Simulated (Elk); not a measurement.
Several settings converged on Tm (P-3m1, 2 atoms in the cell)

```xyz
2
Lattice="1.7611 -3.0504 0.0000 1.7611 3.0504 0.0000 0.0000 0.0000 5.5222" Properties=species:S:1:pos:R:3 pbc="T T T"
Tm     1.7611     1.0168     1.4306
Tm     1.7611    -1.0168     4.1417
```
Moments meant for the start (each program seeds them in its own way; μB, in the order of the atoms Tm Tm): 2.0 2.0.

Base method: Elk with LDA (PW92), all-electron FP-LAPW, Elk's shipped species files, LAPW+lo basis.

Base settings: spinpol = true; rgkmax = 8; swidth = 0.00367493 Ha; ngridk = 5 5 3; reducebf = 0.7; gmaxvr = 14 1/bohr; nxoapwlo = 1; maxscl = 100; bfcmt = [[0.0, 0.0, -0.5], [0.0, 0.0, -0.5]].

**The k-point mesh**

The second cell is the first with its lattice scaled by 0.98.

Only quantities that move along the ladder and can be compared are tabulated.

```tsv
ngridk	free energy less the last step's (meV/atom)	energy of the compressed cell less the first (meV/atom)	net moment (μB/atom)
2 2 1	-257.45	-106.47	1.620
3 3 2	73.61	-3.98	1.227
4 4 3	-9.87	-11.13	1.118
5 5 3	-11.39	-2.97	1.132
6 6 4	0.60	-3.01	1.162
8 8 4	-0.50	-5.64	1.150
11 11 7	0.00	-4.70	1.169
```

Coarsest ngridk that holds the net moment within 0.01 μB/atom: not settled: the last two steps still differ by 0.019 μB/atom, over half the tolerance, so the ladder does not show it.

Coarsest ngridk that holds the energy of the compressed cell less the first within 2 meV/atom of the last step, with all finer ones: 5 5 3; the step before is off by 6.4 meV/atom.

Coarsest ngridk that holds the free energy within 2 meV/atom of the last step, with all finer ones: 6 6 4; the step before is off by 11 meV/atom.

Two neighbours can agree and both be off: 5 5 3 and 6 6 4 differ by 0.04 meV/atom in the energy of the compressed cell less the first, yet lie about 1.7 meV/atom from the last step.

**The k-point mesh at a smearing width of 0.05 eV**

In this ladder: swidth = 0.00183747 Ha.

The second cell is the first with its lattice scaled by 0.98.

Only quantities that move along the ladder and can be compared are tabulated.

```csv
ngridk,free energy less the last step's (meV/atom),energy of the compressed cell less the first (meV/atom),net moment (μB/atom)
4 4 2,-28.62,-14.97,1.106
6 6 3,-0.14,-12.90,1.130
8 8 5,4.07,-9.64,1.103
10 10 6,1.29,-8.69,1.118
14 14 8,0.00,-6.51,1.128
```

Coarsest ngridk that holds the net moment within 0.02 μB/atom: not settled: the last two steps still differ by 0.010 μB/atom, over half the tolerance, so the ladder does not show it.

Coarsest ngridk that holds the free energy within 5 meV/atom of the last step, with all finer ones: 6 6 3; the step before is off by 29 meV/atom.

Coarsest ngridk that holds the energy of the compressed cell less the first within 2 meV/atom: not settled: the last two steps still differ by 2.2 meV/atom, over half the tolerance, so the ladder does not show it.

**The setting nempty**

The mesh stays at the base's, so the ladder's end is converged at best in this setting alone.

Only quantities that move along the ladder and can be compared are tabulated.

```tsv
nempty	free energy less the last step's (meV/atom)	net moment (μB/atom)
1 per atom	26.16	1.138
2 per atom	12.99	1.137
4 per atom	8.73	1.132
16 per atom	2.51	1.121
30 per atom	0.00	1.120
```

Coarsest nempty that holds the free energy within 5 meV/atom: not settled: the last two steps still differ by 2.5 meV/atom, over half the tolerance, so the ladder does not show it.

Coarsest nempty that holds the net moment within 0.01 μB/atom of the last step, with all finer ones: 16 per atom; the step before is off by 0.012 μB/atom.

On the base run: the starting cell has typed, rounded lattice constants, without a prior relaxation at this level. Its lattice was rescaled by up to half a per cent. One atom was moved a little off its site on purpose. The magnetic order is the one reached from the typed start; others were not searched systematically. With U or open f shells several self-consistent states can exist. The f electrons are in the valence without U or exact exchange, which can misplace them near the Fermi level. Spin-orbit terms, which matter for f shells, are left out. Values depend on the basis (sphere radii, cutoffs, local orbitals), which need not be converged. Without a gap this mesh is coarse (it stands for a supercell whose shortest vector is 17 Å).
